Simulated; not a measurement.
N on the O site (alpha quartz host)

The numbers are results of PBE, PAW (plane waves to 420 eV), not measurements. Cell: 72 sites, 2×2×2; final energies on a 2×2×2 Γ-centred mesh. Site at the start: the O site. Energies of charged states are corrected for periodic images (point charge plus alignment at distant sites). Dielectric constants: PBE linear response of the host. Host gap at this level: 5.68 eV. A cell of this size leaves errors of a few tenths of an eV. The semilocal functional narrows the gap, so deep levels can fall outside it. Spin–orbit coupling is left out. Each state is the lowest found from its start.

Formation energies E_f are given with the Fermi level at the valence-band maximum. Chemical conditions: Si-rich (Δμ(O) = -4.16 eV, Δμ(N) = -1.94 eV, bounded by Si2N2O (Cmc2_1); only phases computed here count, gases as isolated molecules at 0 K). Reference phases: N: N2 molecule in a box, O: O2 molecule in a box.

```
charge         moment (μB)  point group  largest move off a lattice site (Å)  image correction with alignment (eV)  E_f, Si-rich (eV)  above the lowest spin state (eV)
------  ------------------  -----------  -----------------------------------  ------------------------------------  -----------------  --------------------------------
+1                     2.0           C1                                 0.18                                  0.39               2.71                              0.00
+1†     not spin-polarised            –                                 0.14                                  0.32                  –                              0.67
0                      1.0           C1                                 0.16                                  0.00               3.02                              0.00
−1      not spin-polarised           C1                                 0.24                                  0.41               5.38                              0.00
```

† A higher spin state that isn't settled.

Point groups are those of the whole cell at tolerances of 0.03 and 0.1 Å ("near" where only the looser one holds); none is given for unsettled states.

Transition levels above the valence-band maximum: ε(+1/0) = 0.31 eV; ε(0/−1) = 2.36 eV. On the lower envelope of the bound states, inside the gap: (+1/0) at 0.31 eV; (0/−1) at 2.36 eV.

Flagged in the runs: a host whose relaxation on this sampling wasn't shown to rest, a strain field that reaches the edge of the cell.

All states together cost roughly 2.6 core-hours.
